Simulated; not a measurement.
Effect of Se → H on InSe

The parent structure is InSe in the beta-GaS type structure (space group P6_3/mmc, No. 194; a = 4.017 Å, c = 16.933 Å; layered, stacked along the Cartesian z axis).

It is then changed as follows: H takes the place of Se on all its sites; the structure is relaxed again.

All numbers come from r2SCAN+rVV10, no SOC. Settings: 15×15×4 k-points, 0.05 eV Fermi–Dirac smearing, for the changed cell.

| quantity | base | changed | shift |
|---|---|---|---|
| volume per atom | 29.57 Å³ | 16.86 Å³ | -12.71 Å³ |
| density | 5.44 g/cm³ | 5.70 g/cm³ | +0.26 g/cm³ |
| lattice parameter a | 4.017 Å | 3.590 Å | -0.4264 Å |
| c/a ratio | 4.216 | 3.366 | -0.8493 |
| space group | P6_3/mmc (No. 194) | P6_3/mmc (No. 194) | – |
| shortest interatomic distance | 2.643 Å | 2.179 Å | -0.464 Å |
| band gap | 0.85 eV | zero | – |

No phonon test of stability was made. As relaxed here, InH is a hypothetical phase, not in the database extracts checked. The final runs are not spin-polarised. InH changed shape or symmetry markedly on relaxing and may have left the parent's structure type.
